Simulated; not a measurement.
Band structure of a (110) slab of TiCo (cut from a parent of space group no. 221; 10 atoms in the cell).

```yaml
crystal:
  lattice:
    - [2.97894, 0.00000, 0.00000]
    - [0.00000, 4.21286, 0.00000]
    - [0.00000, 0.00000, 20.44600]
  atoms:
    - { symbol: Ti, position: [0.00000, 0.59615, 0.29346], spin: 1.0 }
    - { symbol: Ti, position: [0.00000, 0.09615, 0.39673], spin: 1.0 }
    - { symbol: Ti, position: [0.00000, 0.59615, 0.50000], spin: 1.0 }
    - { symbol: Ti, position: [0.00000, 0.09615, 0.60327], spin: 1.0 }
    - { symbol: Ti, position: [0.00000, 0.59615, 0.70654], spin: 1.0 }
    - { symbol: Co, position: [0.50000, 0.09615, 0.29346], spin: 3.0 }
    - { symbol: Co, position: [0.50000, 0.59615, 0.39673], spin: 3.0 }
    - { symbol: Co, position: [0.50000, 0.09615, 0.50000], spin: 3.0 }
    - { symbol: Co, position: [0.50000, 0.59615, 0.60327], spin: 3.0 }
    - { symbol: Co, position: [0.50000, 0.09615, 0.70654], spin: 3.0 }
```
(The spins are starting values, not results.)

Method of the run: PBE, PAW files (plane waves).

Settings: basis.ecutwfc = 420 eV; kpoints.mp_grid.grid = 9 6 1; hamiltonian.xc = pbe; hamiltonian.pseudopotentials = {kind: paw} (the program's default PAW files); magnetization.spin_polarized = true; scf.occupations.method = cold; scf.occupations.width = 0.2 eV; kpoints.band_path.npoints = 10.

The starting cell comes from a database of computed structures (which also holds hypothetical and non-ambient phases and stackings), without a prior relaxation at this level. The slab is cut from that crystal, and its faces are unrelaxed. Its lattice was rescaled in the plane by a random factor within 2.5 % of one. The magnetic order is the one reached from the typed start; others were not searched systematically. The program warned that a starting moment was not kept.

These are the values that this program gave, and no reference: magnetic slabs can end in a higher state.

Levels in eV from the Fermi level, bands 69 to 76 of the first spin channel:
```
point     69     70     71     72     73     74     75     76
-----  -----  -----  -----  -----  -----  -----  -----  -----
Γ      -0.77  -0.71   0.16   0.21   0.43   0.55   0.62   0.70
X      -1.13  -0.88  -0.80  -0.65  -0.63  -0.57  -0.51  -0.39
S      -0.66  -0.50  -0.28   0.19   0.32   0.48   0.49   0.50
Y      -0.82  -0.81  -0.77  -0.70  -0.38  -0.14  -0.07   0.00
```

Bands cross the Fermi level along this path, so the cell is metallic at this level.

The net moment of the cell came out as 1.37 μB.

Keys are those of the program.
